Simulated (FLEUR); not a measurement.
**Several settings converged on Pb (Fm-3m, 1 atom in the cell)**

```yaml
crystal:
  lattice:
    - [0.00000, 2.46758, 2.46758]
    - [2.46758, 0.00000, 2.46758]
    - [2.46758, 2.46758, 0.00000]
  atoms:
    - { symbol: Pb, position: [0.00000, 0.00000, 0.00000] }
```

Base method: PBE, all-electron FLAPW (FLEUR), scalar-relativistic valence run with FLEUR.

Base settings: Kmax = 3.8 1/bohr; GmaxXC = 11.4 1/bohr; xcFunctional = pbe; jspins = 1; l_soc = F; mode = hist; fermiSmearingEnergy = 0.00367493 Htr; mesh (inpgen div1-3) = 8 8 8; inpgen gamma flag = true; Gmax = 11.4 1/bohr.

Core times come from one kind of shared machine, to one figure; runs under 30 s give none.

**The width of Fermi-Dirac smearing**

In this ladder: kpt_div = 13 13 13; kpt_gamma = false.

Narrow widths need finer meshes than wide ones, so the last steps can hold mesh noise.

Only quantities that move along the ladder and can be compared are tabulated; pressure and forces are left out, as mesh noise rules them at narrow widths.

| fermiSmearingEnergy | free energy less the last step's (meV/atom) | energy extrapolated to zero width less the last step's (meV/atom) |
|---|---|---|
| 0.0367493 Htr | -886.30 | 6.94 |
| 0.0183747 Htr | -207.86 | 4.47 |
| 0.0110248 Htr | -68.40 | -0.23 |
| 0.00734986 Htr | -25.71 | -0.50 |
| 0.00367493 Htr | 0.00 | 0.00 |

Widest fermiSmearingEnergy that holds the energy extrapolated to zero width within 2 meV/atom of the last step, with all finer ones: 0.0110248 Htr; the step before is off by 4.5 meV/atom.

Widest fermiSmearingEnergy that holds the free energy within 5 meV/atom: not settled: the last two steps still differ by 26 meV/atom, over half the tolerance, so the ladder does not show it.

The extrapolation to zero width removes most of the smearing's effect on the energy.

**The mesh under tetrahedron occupations**

In this ladder: mode = tetra; fermiSmearingEnergy = 0.0001 Htr.

Only quantities that move along the ladder and can be compared are tabulated.

```csv
kpt_div,free energy less the last step's (meV/atom),core time / last (rough)
5 5 5,327.00,–
6 6 6,300.24,–
7 7 7,201.15,–
9 9 9,119.49,–
11 11 11,78.45,–
14 14 14,43.04,0.2
17 17 17,24.34,0.3
22 22 22,8.17,0.7
27 27 27,0.00,1
```

Coarsest kpt_div that holds the free energy within 5 meV/atom: not settled: the last two steps still differ by 8.2 meV/atom, over half the tolerance, so the ladder does not show it.

On the base run: the starting cell has typed, rounded lattice constants, without a prior relaxation at this level. Its lattice was rescaled by up to half a per cent. Values depend on the basis (sphere radii, cutoffs, local orbitals), which need not be converged.

Left out of this page: 1 run of the series outside the window shown, repeating another row's setting, or not comparable.
